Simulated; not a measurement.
Cu on the 1x1 (110) surface of rutile TiO2 (cut with top plane O), one in a 2x1 cell, energies for each (38.9 Å²). Energies are against an atom of fcc Cu, without zero-point or thermal terms; each row is named by its start. No converged result for: 1 more start.

Host crystal: rutile TiO2, with a band gap (PBE, scalar-relativistic without spin-orbit coupling).

All values below come from PBE (plane waves to 420 eV, PAW).

Slab: 49 atoms, 12.7 Å thick at the start under the adsorbate; k 4x3x1, smearing 0.01 eV, dipole-corrected; 24 atoms held, the rest relaxed; each run with such symmetry as its start has; spin-polarised, no spin-orbit, no U, no dispersion correction.

A negative adsorption energy means that the adsorbate is more stable on the surface than in its reference. Heights count from the host atoms within 0.3 Å of the top one. Moments of ungapped slabs depend on the mesh.

```json
[
 {"starting site": "top O", "E_ads (eV)": "2.66", "height (Å)": "1.86", "nearest host atom (Å)": "O 1.84", "bonded to": "O", "change of the vacuum step (eV)": "-1.26", "lateral drift (Å)": "0.0", "moment (μB)": "0.8"},
 {"starting site": "over Ti at depth 1.1 Å", "E_ads (eV)": "___", "height (Å)": "0.99", "nearest host atom (Å)": "O 1.84", "bonded to": "2 O + Ti", "change of the vacuum step (eV)": "-2.21", "lateral drift (Å)": "0.0", "moment (μB)": "0.7"}
]
```

Question: Fill in the missing entry.

Answer: 
- over Ti at depth 1.1 Å, E_ads (eV): 2.32
